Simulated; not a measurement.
The parent structure is W$_{2}$C (space group P-3m1, No. 164; a = 3.042 Å, c = 4.647 Å).

Computed with DFT with r2SCAN+rVV10, PAW potentials and a 500 eV plane-wave cutoff, scalar-relativistic without spin-orbit coupling.

Before the change:

```
Property   Result
--------  -------
Pressure  0.0 GPa
```

One thing is altered: every lattice vector is stretched by 1.88 %, atoms relaxed at fixed cell.

Task: Estimate the effect on the energy relative to the base, pressure and largest internal atomic displacement.

Result: The energy rises by 39 meV/atom; the pressure (mean of the normal stresses, compression positive) goes from zero to -16.7 GPa; the largest internal atomic displacement comes out as 0.017 Å.

The cells carry an imposed strain or load. Stability against distortions was not tested. All final runs are without spin polarisation.
